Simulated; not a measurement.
Starting geometry of a relaxation of a model of amorphous W24Si24, as a machine-learned potential (CHGNet) left it. It is a model cell: composition and starting density were chosen by hand, and all elements were melted together.

```
WSi
1.0
    8.95126     0.00000     0.00000
    0.00000     8.95126     0.00000
    0.00000     0.00000     8.95126
W Si
24 24
Cartesian
  1.05249   7.90840   3.54029
  7.54500   6.55362   3.20436
  1.10344   4.08334   5.79199
  3.33881   4.12479   3.90207
  3.58673   2.35721   6.34737
  2.68811   6.42811   5.65377
  1.90237   3.74009   1.60842
  0.34743   6.39805   7.29622
  5.22779   0.90373   8.63517
  6.91962   4.90250   8.05678
  6.05862   0.30584   6.05738
  7.89250   0.68318   3.68899
  0.21701   5.97126   1.05970
  1.51780   1.92808   4.06705
  8.24752   3.66164   3.41772
  7.84213   1.80338   8.34798
  3.46514   0.13033   4.36607
  4.11906   2.19551   2.05532
  4.93208   4.78461   6.13071
  0.99603   8.87942   8.69332
  4.89809   6.93425   7.84556
  2.65238   4.62379   7.98138
  4.46526   5.38908   1.35718
  5.68066   2.41730   4.32552
  6.65898   1.94598   1.75073
  5.08989   7.13072   5.11576
  1.12168   5.41066   3.49949
  4.77144   3.46644   8.70704
  6.09712   2.70549   6.84985
  6.57744   6.79592   0.81531
  3.57408   8.79207   6.91873
  2.28138   0.50318   1.96886
  8.10959   2.28786   5.57722
  0.18870   1.84571   1.67124
  1.12016   1.80082   6.91009
  4.36274   8.00809   1.22286
  7.99465   7.68625   5.41798
  3.35683   6.70279   3.20257
  5.57936   0.08516   3.09952
  2.76659   1.90131   8.79575
  0.29156   3.93550   8.44428
  1.30924   8.50190   6.01848
  7.65039   5.20077   5.55318
  6.93447   4.48371   1.54738
  7.43582   8.22435   7.95087
  5.75283   4.88765   3.68101
  2.49652   6.86016   0.04995
  8.29737   8.37525   1.53703
```

Level of theory: PBE, scalar-relativistic without spin-orbit coupling (plane waves to 420 eV, PAW). Sampling: one k-point at (1/4, 1/4, 1/4); Fermi-Dirac width 0.1 eV; no spin polarisation. One k-point is coarse where levels lie close to the Fermi energy, as here: forces can move by some tenths of an eV/Å on a denser mesh. The cell may change its volume and shape.

Cut-offs for bonds: W-W 3.66 Å, W-Si 3.18 Å, Si-Si 2.70 Å.

Problem. What does the relaxation do?

Solution. The energy falls by 61 meV/atom in 11 steps, and the largest force component goes from 1.18 to 0.027 eV/Å. Self-consistency was reached. The volume changes by +0.2 %, to 718.7 Å³ (the energy change holds a step of up to some meV/atom where a fresh plane-wave basis is taken at the new cell). Stress components of up to 0.0 GPa stay. Mean coordination at one set of cut-offs (metal atoms count anions alone where O, N, F or Cl are present): W 12.62 to 12.88, Si 8.29 to 8.04.

Problem. Which 12 atoms move most, and how (Å, apart from the cell's own change and a common shift)?

Solution. 
| atom | dx | dy | dz |
|---|---|---|---|
| Si38 | -0.31 | -0.20 | -0.28 |
| W2 | -0.38 | 0.15 | -0.01 |
| Si32 | -0.02 | -0.35 | -0.13 |
| Si47 | 0.03 | 0.34 | -0.16 |
| Si39 | 0.04 | -0.29 | 0.17 |
| Si27 | -0.04 | -0.12 | 0.30 |
| W23 | 0.32 | -0.01 | 0.06 |
| W13 | 0.26 | 0.01 | 0.18 |
| W3 | -0.19 | -0.09 | 0.20 |
| W22 | 0.04 | 0.26 | 0.04 |
| Si48 | 0.22 | -0.07 | 0.11 |
| W16 | -0.03 | 0.17 | -0.18 |
